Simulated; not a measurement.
**Band offsets of GaP against AlP**

Offsets in eV, GaP less AlP, by the potential line-up in superlattices of n layers of AlP and m of GaP; lattices are PBE's; HSE06 edges stand on the PBE line-up; where a layer carries a field, the mean of both interfaces. Materials are held in the type named, stable or not.

Levels used, each named beside its values: PBE (plane waves to 420 eV, PAW); HSE06 (plane waves to 420 eV, PAW). Geometries and values that name no level are of the first. Scalar-relativistic, without spin–orbit coupling; PBE gaps are too small against experiment. HSE06 ran on meshes of its own (6×6×3, 5×3×3, 3×3×5); its edges and gaps are taken over the mesh and over extra points off it, mostly where PBE has its edges.

```tsv
type and plane	in-plane lattice	n/m	interfaces	ΔEv PBE	ΔEc PBE	ΔEv HSE06	ΔEc HSE06
wurtzite (0001)	AlP	6/6	plain	+0.44	–	+0.49	-0.15
wurtzite (10-10)	AlP	4/4	plain	+0.46	–	+0.51	-0.13
wurtzite (11-20)	AlP	7/7	plain	+0.46	–	+0.50	-0.13
```
